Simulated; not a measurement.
# AlN: point defects

Base system: a 24-atom supercell of AlN in the wurtzite structure (space group P6_3mc, No. 186; a = 3.114 Å, c = 4.983 Å) at its relaxed geometry.

One neutral defect a cell, atoms relaxed at fixed cell.

All numbers come from plane-wave PAW DFT at the PBEsol level (unnamed code 420 eV), scalar-relativistic without spin-orbit coupling, earlier PAW set.

```csv
variant,pressure,gap of the supercell,largest displacement of a host atom from its site in the perfect cell,total moment of the cell
perfect supercell,0.0 GPa,4.10 eV,–,–
"Ga on a Al site, symmetric start",1.5 GPa,3.91 eV,0.05 Å,0.0 μB
Al vacancy,2.9 GPa,0.07 eV,0.21 Å,3.0 μB
N interstitial (started 1.83 Å from the nearest host atom),6.6 GPa,0.21 eV,0.11 Å,3.0 μB
Sb on a N site,19.3 GPa,1.28 eV,0.76 Å,0.0 μB
H interstitial (started 1.83 Å from the nearest host atom),1.7 GPa,0.10 eV,0.04 Å,1.0 μB
```

Other magnetic orders, which the real material may have, were not ruled out. The cell is small, so the values are those of an ordered compound at a high defect concentration; dilute-limit values will differ. Defects with a symmetric start kept the site's symmetry and may sit on a saddle; the others started slightly shaken. With Sb present, leaving out spin-orbit coupling can change the band edges. Seeded moments were not kept for Ga on a Al site and Sb on a N site. Where the two band edges lie in opposite spin channels, the gap is a spin-flip gap.
